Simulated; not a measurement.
Bi2TeSe2 (R-3m, No. 166, 5 atoms in the cell; start mp-31406)

The numbers are results of PBE-D3(BJ) (plane waves, PAW), not measurements.

Cell: relaxed at this level.

| Quantity | Result |
|---|---|
| interlayer binding energy | 26.2 meV/Å² |
| layer repeat distance | 9.642 Å |

Note: the relaxation could not lower the start's symmetry, so the cell can be a saddle point above a distorted one.

Spin–orbit coupling is not included; it can shift volumes and moduli of such heavy elements.

Computed values are for the static lattice.

A start named mp-… is a Materials Project structure, which need not be a measured phase.
